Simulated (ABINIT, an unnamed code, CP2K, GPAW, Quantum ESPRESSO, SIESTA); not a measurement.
Code comparison for Pb (Fm-3m, 1 atom in the cell)

Self-consistent single point.

```yaml
crystal:
  lattice:
    - [0.00000, 2.47500, 2.47500]
    - [2.47500, 0.00000, 2.47500]
    - [2.47500, 2.47500, 0.00000]
  atoms:
    - { symbol: Pb, position: [0.00000, 0.00000, 0.00000] }
```

Shared settings, as the unnamed code writes them: kpoints.mp_grid.grid = 9 9 9; scf.occupations.method = fermi_dirac; scf.occupations.width = 0.1 eV. Potentials and cutoffs stand in the table.

```tsv
code	model	pressure (GPa)	cutoff
CP2K	PBEsol, GPW, TZVP-MOLOPT-SR-GTH basis, GTH-PBE potentials (GTH_POTENTIALS)	1.49	grid 400 Ry
Quantum ESPRESSO	PBEsol, PSlibrary ultrasoft (PBE) pseudopotentials	-1.71	55 Ry
ABINIT	PBEsol, norm-conserving pseudopotentials (PseudoDojo nc-sr-04 PBEsol standard)	-0.70	31 Ha
unnamed code	PBEsol, default PAW files made with PBE	-0.60	default
GPAW	PBEsol, GPAW PAW datasets PBEsol (made by gpaw-setup)	-0.89	550 eV
SIESTA	GGA PBEsol, numerical atomic orbitals DZP, PseudoDojo PBEsol standard norm-conserving potentials (rewritten from UPF to PSML)	0.59	grid 400 Ry
```

On the unnamed code's run: spin-orbit coupling is off.

The spread over the programs that give each value: pressure within 3.20 GPa.

CP2K and SIESTA use small atom-centred bases, whose incompleteness enters pressures, forces and empty levels differently from a plane-wave cutoff. CP2K's potential also keeps the 5d electrons in the core (4 valence electrons, against 14 in Quantum ESPRESSO, ABINIT, GPAW and SIESTA), so its offset isn't due to the basis alone. The unnamed code's pressure is given at a fixed set of plane waves, as the other plane-wave codes print theirs. In the pressure, CP2K (by 2.28) and SIESTA (by 1.38) lie more than 1 GPa from the median of the plane-wave programs.

The starting cell has typed, rounded lattice constants, without a prior relaxation at this level.

Left out of this page: Elk and FLEUR (not drawn, or without a comparable value).

Keys are those of the unnamed code.
